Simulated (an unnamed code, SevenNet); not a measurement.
# TaN (P-6m2, No. 187; start mp-1459; another space group than a measured phase of this formula): c axis length by level of theory

No measured value is used here.

```json
[
 {"level (code)": "SevenNet-0 (SevenNet)", "value (Å)": "2.900"},
 {"level (code)": "LDA (unnamed code)", "value (Å)": "…"},
 {"level (code)": "PBE (unnamed code)", "value (Å)": "2.898"},
 {"level (code)": "PBE-D3(BJ) (unnamed code)", "value (Å)": "2.881"},
 {"level (code)": "r²SCAN (unnamed code)", "value (Å)": "…"},
 {"level (code)": "r²SCAN-D4 (unnamed code)", "value (Å)": "2.880"},
 {"level (code)": "r²SCAN+rVV10 (unnamed code)", "value (Å)": "2.880"}
]
```

### Question
Some entries are withheld; supply them.

### Answer

- LDA (unnamed code), value (Å): 2.852
- r²SCAN (unnamed code), value (Å): 2.885

Density-functional levels without +SOC have no spin–orbit coupling. SevenNet-0, LDA, PBE, PBE-D3(BJ), r²SCAN, r²SCAN-D4, r²SCAN+rVV10: the relaxation could not lower the start's symmetry, so the cell can be a saddle point above a distorted one. The unnamed code's density-functional and Hartree–Fock values are scalar-relativistic unless marked +SOC, with PAW data made under PBE.

Machine-learned potentials (SevenNet-0) are trained on DFT data, which may include these solids.

A start named mp-… is a Materials Project structure, which can be a computed phase never made.
